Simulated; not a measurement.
Start of a relaxation of (GaAs)5/(HgS)7 zinc blende (110) superlattice on GaAs (HgS held in this type, which need not be the stable form) (the substrate's cell is 0.1 % off cubic on its mesh, so the two in-plane strains differ):

```yaml
crystal:
  lattice:
    - [4.06417, 0.00000, 0.00000]
    - [0.00000, 5.74176, 0.00000]
    - [0.00000, 0.00000, 25.47845]
  atoms:
    - { symbol: Ga, position: [0.00000, 0.00000, 0.00000] }
    - { symbol: As, position: [0.50000, 0.25000, 0.00000] }
    - { symbol: Ga, position: [0.50000, 0.50000, 0.07976] }
    - { symbol: As, position: [0.00000, 0.75000, 0.07976] }
    - { symbol: Ga, position: [0.00000, 0.00000, 0.15951] }
    - { symbol: As, position: [0.50000, 0.25000, 0.15951] }
    - { symbol: Ga, position: [0.50000, 0.50000, 0.23927] }
    - { symbol: As, position: [0.00000, 0.75000, 0.23927] }
    - { symbol: Ga, position: [0.00000, 0.00000, 0.31903] }
    - { symbol: As, position: [0.50000, 0.25000, 0.31903] }
    - { symbol: Hg, position: [0.50000, 0.50000, 0.40185] }
    - { symbol: S, position: [0.00000, 0.75000, 0.40185] }
    - { symbol: Hg, position: [0.00000, 0.00000, 0.48774] }
    - { symbol: S, position: [0.50000, 0.25000, 0.48774] }
    - { symbol: Hg, position: [0.50000, 0.50000, 0.57363] }
    - { symbol: S, position: [0.00000, 0.75000, 0.57363] }
    - { symbol: Hg, position: [0.00000, 0.00000, 0.65951] }
    - { symbol: S, position: [0.50000, 0.25000, 0.65951] }
    - { symbol: Hg, position: [0.50000, 0.50000, 0.74540] }
    - { symbol: S, position: [0.00000, 0.75000, 0.74540] }
    - { symbol: Hg, position: [0.00000, 0.00000, 0.83129] }
    - { symbol: S, position: [0.50000, 0.25000, 0.83129] }
    - { symbol: Hg, position: [0.50000, 0.50000, 0.91718] }
    - { symbol: S, position: [0.00000, 0.75000, 0.91718] }
```

Level of theory: PBE (plane waves to 420 eV, PAW). Spin–orbit coupling is left out. Its k-point mesh 8×6×2, Fermi–Dirac width 0.01 eV.

Held fixed: cell quantities a, b, angles; free forces relaxed under 0.02 eV/Å.

Problem. What does it relax into, and how much energy is released?

Solution. The energy falls by 0.636 eV, and the end has space group Pmm2, which the start had and the run cannot lower.

```yaml
crystal:
  lattice:
    - [4.06417, 0.00000, 0.00000]
    - [0.00000, 5.74176, 0.00000]
    - [0.00000, 0.00000, 25.53655]
  atoms:
    - { symbol: Ga, position: [0.00000, 0.97225, 0.99961] }
    - { symbol: As, position: [0.50000, 0.21424, 0.00266] }
    - { symbol: Ga, position: [0.50000, 0.46515, 0.08076] }
    - { symbol: As, position: [0.00000, 0.71458, 0.07903] }
    - { symbol: Ga, position: [0.00000, 0.96448, 0.15951] }
    - { symbol: As, position: [0.50000, 0.21464, 0.15951] }
    - { symbol: Ga, position: [0.50000, 0.46515, 0.23826] }
    - { symbol: As, position: [0.00000, 0.71458, 0.24000] }
    - { symbol: Ga, position: [0.00000, 0.97225, 0.31942] }
    - { symbol: As, position: [0.50000, 0.21424, 0.31637] }
    - { symbol: Hg, position: [0.50000, 0.48891, 0.39547] }
    - { symbol: S, position: [0.00000, 0.77930, 0.39998] }
    - { symbol: Hg, position: [0.00000, 0.02470, 0.48691] }
    - { symbol: S, position: [0.50000, 0.29379, 0.48722] }
    - { symbol: Hg, position: [0.50000, 0.51699, 0.57395] }
    - { symbol: S, position: [0.00000, 0.78989, 0.57262] }
    - { symbol: Hg, position: [0.00000, 0.01358, 0.65951] }
    - { symbol: S, position: [0.50000, 0.28766, 0.65951] }
    - { symbol: Hg, position: [0.50000, 0.51699, 0.74508] }
    - { symbol: S, position: [0.00000, 0.78989, 0.74641] }
    - { symbol: Hg, position: [0.00000, 0.02470, 0.83211] }
    - { symbol: S, position: [0.50000, 0.29379, 0.83181] }
    - { symbol: Hg, position: [0.50000, 0.48891, 0.92356] }
    - { symbol: S, position: [0.00000, 0.77930, 0.91904] }
```
